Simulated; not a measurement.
## Amorphous germanium selenide (Ge$_{54}$Se$_{54}$)

A CHGNet melt-quench gave the starting glass, which DFT then relaxed. The hot cell started wider than the set density and was brought back towards it in steps. It is the lowest in DFT energy of 8 quenches. It is a model cell: composition and starting density were chosen by hand, and all elements were melted together. No dispersion term was used.

Method: PBE, scalar-relativistic without spin-orbit coupling, PAW (unnamed code default set, large-core Se) (plane waves to 420 eV). Geometry, pressure, stress and energy are those of the PBE run. Its sampling: a 2×2×2 Γ-centred mesh; Fermi-Dirac width 0.05 eV; no spin polarisation.

```yaml
number_of_atoms_in_the_cell: 108
Density (held, not predicted): 4.57 g/cm^3
volume_per_atom: 27.54 Å³
Pressure on a 2×2×2 Γ-centred mesh: 0.69 GPa
Largest force and stress component on that mesh (the relaxation ran on the zone centre alone): 0.10 eV/Å and 0.8 GPa
Energy relative to GeSe (Pnma) (lowest mix at this level among the phases computed, not always the ambient ones): 0.116 eV/atom
Gap on a 2×2×2 Γ-centred mesh (PBE): 0.51 eV
Gap at the zone centre (PBE): 0.62 eV
```

Bonds are counted up to Ge-Ge 2.84 Å, Ge-Se 2.94 Å, Se-Se 2.76 Å.

```yaml
Mean coordination of Ge: 3.54 (1 with 2, 24 with 3, 28 with 4, 1 with 5)
Mean coordination of Se: 2.72 (17 with 2, 35 with 3, 2 with 4)
Mean Ge-Se bond: 2.574 Å (spread 0.132 Å, 147 counted)
Mean Ge-Ge bond: 2.634 Å (spread 0.068 Å, 22 counted)
```

Its density started from a set value of 4.57 g/cm³. The simulated quench (nominally 60 K/ps over its main leg) is rapid and tends to freeze in more defects than a deposited or slowly cooled glass has. A cell of this size samples the disorder only roughly. The volume was held where the preparation left it and the shape relaxed, at a PBE pressure of 0.7 GPa. Stress components on the final sampling reach 0.8 GPa.
